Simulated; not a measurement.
Base system: Mg$_{2}$Si (space group Fm-3m, No. 225; a = 6.338 Å).

Calculations: r2SCAN/PAW, without spin-orbit coupling.

For the base:

| Item | Value |
|---|---|
| Density | 2.00 g/cm³ |
| Hole mass | 0.17, 0.34, 0.34 mₑ (at Γ) |
| Smallest direct gap | 2.48 eV |
| Electron mass | 0.56 mₑ along k, 0.19 mₑ across (at X) |

It is then changed as follows: full substitution Si → Ge, then cell and atoms are relaxed.

Tabulated Pauling electronegativity and covalent radius: Si 1.90, 1.11 Å; Ge 2.01, 1.20 Å.

### Question
Estimate the effect on the density, hole mass, smallest direct gap and electron mass.

### Answer
The density rises by 1.12 g/cm³, from 2.00 g/cm³ to 3.12 g/cm³; the hole mass (degenerate bands, along [100]) goes from 0.17, 0.34, 0.34 mₑ (at Γ) to 0.11, 0.34, 0.34 mₑ (at Γ); the smallest direct gap decreases by 0.81 eV (2.48 eV → 1.67 eV); the electron mass becomes 0.53 mₑ along k, 0.19 mₑ across (at X) (base: 0.56 mₑ along k, 0.19 mₑ across (at X)).

Effective masses come from finite differences of ±0.01 Å⁻¹. Along k means along the line from Γ to the band edge. Gaps are Kohn–Sham eigenvalue differences; semilocal functionals usually give less than the measured gap. Whether these cells are dynamically stable was not tested.
